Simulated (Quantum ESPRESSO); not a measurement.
Input and output of a self-consistent single point for Sc (P6_3/mmc, 4 atoms in the cell) (Quantum ESPRESSO).

Computed with LDA (PZ), GBRV 1.5 ultrasoft (LDA) pseudopotentials (plane waves; Quantum ESPRESSO).

```
Sc
1.0
    3.22197     0.00000     0.00000
   -1.61099     2.79031     0.00000
    0.00000     0.00000    10.36672
Sc
4
Direct
  0.00000   0.00000   0.00000
  0.00000   0.00000   0.50000
  0.33333   0.66667   0.25000
  0.66667   0.33333   0.75000
```

Reference input (self-consistent single point, DFT, PBE, plane waves, SSSP 1.1.2 efficiency (PBE) pseudopotentials): ecutwfc = 60 Ry; occupations = smearing; smearing = fd; degauss = 0.0073499 Ry; potentials = {Sc: Sc_ONCV_PBE-1.0.oncvpsp.upf}; K_POINTS = automatic 8 8 3 0 0 0; conv_thr = 1e-10 Ry. This run's input differs from it in these lines:

```diff
@@ -13,3 +13,4 @@
  ntyp = 1
- ecutwfc = 60
+ ecutwfc = 50
+ ecutrho = 400
  occupations = 'smearing'
@@ -22,3 +23,3 @@
 ATOMIC_SPECIES
-Sc    44.9559  Sc_ONCV_PBE-1.0.oncvpsp.upf
+Sc    44.9559  sc_lda_v1.uspp.F.UPF
 ATOMIC_POSITIONS crystal
```

Output, abridged:

```
     Self-consistent Calculation

     iteration #  1     ecut=    50.00 Ry     beta= 0.70

---- Real-time Memory Report at c_bands before calling an iterative solver
           313 MiB given to the printing process from OS
            79 MiB allocation reported by mallinfo(arena+hblkhd)
------------------

     Threshold (ethr) on eigenvalues was too large:
     Diagonalizing with lowered threshold

---- Real-time Memory Report at c_bands before calling an iterative solver
           351 MiB given to the printing process from OS
           101 MiB allocation reported by mallinfo(arena+hblkhd)
------------------

   [... lines left out ...]

---- Real-time Memory Report at c_bands before calling an iterative solver
           365 MiB given to the printing process from OS
           114 MiB allocation reported by mallinfo(arena+hblkhd)
------------------

     total energy              =    -377.23361162 Ry
     estimated scf accuracy    <          1.3E-09 Ry

     iteration # 18     ecut=    50.00 Ry     beta= 0.70

---- Real-time Memory Report at c_bands before calling an iterative solver
           365 MiB given to the printing process from OS
           114 MiB allocation reported by mallinfo(arena+hblkhd)
------------------
     End of self-consistent calculation

     the Fermi energy is     9.6410 ev

!    total energy              =    -377.23361162 Ry
     estimated scf accuracy    <          1.6E-11 Ry
     smearing contrib. (-TS)   =      -0.01720713 Ry
     internal energy E=F+TS    =    -377.21640448 Ry

     convergence has been achieved in  18 iterations

     Forces acting on atoms (cartesian axes, Ry/au):

     atom    1 type  1   force =     0.00000000   -0.00000000    0.00000000
   [... zero for the other atoms too ...]

     Total force =     0.000000     Total SCF correction =     0.000000

          total   stress  (Ry/bohr**3)                   (kbar)     P=      -20.15
  -0.00012472   0.00000000   0.00000000          -18.35        0.00        0.00
   0.00000000  -0.00012472   0.00000000            0.00      -18.35        0.00
   0.00000000  -0.00000000  -0.00016143            0.00       -0.00      -23.75

   JOB DONE.
```

The run converged in 18 iterations. Against the reference run the pressure goes from 3.47 to -2.01 GPa.

The starting cell was generated: these elements placed on a structure prototype, without a prior relaxation; it need not be a known phase or ordering of this composition. Its lattice was rescaled by a random factor within 2.5 % of one.

Cost on one core of a shared machine: roughly 90 s.
